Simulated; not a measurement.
Functionals compared on CO on the 1x1 (111) surface of rock-salt TiN (cut with top plane N), one in a 2x2 cell, started at the site 'hollow Ti', in the program (plane waves, PAW). The structure was relaxed with PBE; the other rows are single points on it, each with its references at the same level. Cutoff 420 eV (500 eV for r2SCAN).

Host crystal: rock-salt TiN, a metal or without a clear band gap (PBE).

Model: Ti12N16 slab with N on both faces (N-rich and formally Ti(IV), which empties the Ti d band), 30 atoms with the CO, 6.9 Å thick at the start under the adsorbate (thin: gaps and levels are the slab's own), 5x5x1 mesh, Fermi-Dirac 0.1 eV, dipole correction, 12 atoms held, the rest relaxed; start symmetry kept, larger cells not searched; no spin, no spin-orbit, no U, no dispersion correction. At the end no host atom lies within bonding distance. In PBE it is, or lies within 0.03 eV of, the lowest of the starts that converged. These notes are the PBE run's. Adsorption energies are against CO(g). A negative adsorption energy means that the adsorbate is more stable on the surface than in its reference.

```csv
functional,adsorption energy (eV),gap of the slab on its k-mesh (eV),highest filled level below the top vacuum level (eV),rough cost of the single point
PBE,-0.01,1.08,7.52,–
RPBE,-0.01,1.11,7.39,very roughly 2.9 core-minutes
r2SCAN,[?],[?],[?],roughly 6 core-minutes
```

Problem. Fill in the missing entries.

Solution. 
- r2SCAN, adsorption energy (eV): -0.02
- r2SCAN, gap of the slab on its k-mesh (eV): 1.34
- r2SCAN, highest filled level below the top vacuum level (eV): 7.97

The program is a quantum-chemistry and plane-wave code.
